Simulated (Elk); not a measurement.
Worked example: self-consistent single point of LaS (Fm-3m, 2 atoms in the cell) in Elk.

Level of theory: Elk with PBEsol, all-electron FP-LAPW, Elk's shipped species files, APW+lo basis with extra local orbitals.

```xyz
2
Lattice="0.0000 2.9504 2.9504 2.9504 0.0000 2.9504 2.9504 2.9504 0.0000" Properties=species:S:1:pos:R:3 pbc="T T T"
La     0.0000     0.0000     0.0000
S      2.9504     2.9504     2.9504
```

Reference input (self-consistent single point, DFT, PBEsol, all-electron FP-LAPW, Elk's shipped species files, APW+lo basis with extra local orbitals): xctype = 22; rgkmax = 7.5; swidth = 0.00367493 Ha; ngridk = 5 5 5; tforce = true; gmaxvr = 18 1/bohr; lmaxapw = 10; lmaxo = 8; nxlo = 2; lorbcnd = true; lradstp = 2; nrmtscf = 2. This run's input differs from it in these lines:

```diff
@@ -37,3 +37,3 @@
 swidth
-  0.00367493
+  0.0110248
 
@@ -63,3 +63,3 @@
 ngridk
-  5 5 5
+  13 13 13
```

Output, abridged:

```
│ Self-consistent loop started │
│ Loop number : 1 │
 total energy                :     -8905.32622825
│ Loop number : 2 │
 total energy                :     -8905.23889519
RMS change in Kohn-Sham potential (target) :   0.2150974869     (  0.1000000000E-05)
Absolute change in total energy (target)   :   0.8733305692E-01 (  0.1000000000E-03)
│ Loop number : 3 │
 total energy                :     -8903.23031117
RMS change in Kohn-Sham potential (target) :   0.1860083479     (  0.1000000000E-05)
Absolute change in total energy (target)   :    2.030417288     (  0.1000000000E-03)
│ Loop number : 4 │
   [... lines left out ...]
Absolute change in total energy (target)   :   0.7491249526E-03 (  0.1000000000E-03)
│ Loop number : 13 │
 total energy                :     -8893.14933509
RMS change in Kohn-Sham potential (target) :   0.4319650475E-06 (  0.1000000000E-05)
Absolute change in total energy (target)   :   0.2073523938E-03 (  0.1000000000E-03)
│ Loop number : 14 │
 total energy                :     -8893.14934440
RMS change in Kohn-Sham potential (target) :   0.6639738696E-07 (  0.1000000000E-05)
Absolute change in total energy (target)   :   0.4253567568E-04 (  0.1000000000E-03)
Convergence targets achieved

│ Loop number : 15 │

Energies :
 Fermi                       :     0.338203568379
 total energy                :     -8893.14934196

Density of states at Fermi energy :    29.80889906
 (states/Hartree/unit cell)

Estimated indirect band gap :   0.1013297009E-02
 from k-point     10 to k-point     62
Estimated direct band gap   :   0.2812571204E-01
 at k-point      9

Charges :
 core                        :    56.00000000
 valence                     :    17.00000000
 interstitial                :    3.822322244
 muffin-tins (core leakage)
  species :    1 (La)
   atom    1                 :    54.61476830     (  0.2291551859E-03)
  species :    2 (S)
   atom    1                 :    14.56290945     (  0.7141277368E-04)
 total in muffin-tins        :    69.17767776
   [... lines left out ...]
   total force               :     0.00000000    0.00000000    0.00000000
   total magnitude           :     0.00000000
 species :    2 (S)
  atom :    1
   Hellmann-Feynman          :    -0.00000000   -0.00000000   -0.00000000
   IBS                       :     0.00000000    0.00000000    0.00000000
   total force               :    -0.00000000   -0.00000000   -0.00000000
   total magnitude           :     0.00000000
```

The run converged in 15 iterations. The count includes the last loop, which Elk runs after its targets are met. Against the reference run the free energy falls by 67.0 meV/atom. Smearing and mesh change together here, and the fall comes from the larger entropy term of the wider smearing: the internal energy, without that term, rises. It is therefore no measure of the mesh's convergence.

The starting cell comes from a database of computed structures (which also holds hypothetical and non-ambient phases and stackings), without a prior relaxation at this level. Its lattice was rescaled by up to half a per cent. Values depend on the basis (sphere radii, cutoffs, local orbitals), which need not be converged. The log's line on a gap gives a spacing of levels on this mesh, which the program prints for metals too.

Cost on one core of a shared machine: roughly 2 min.
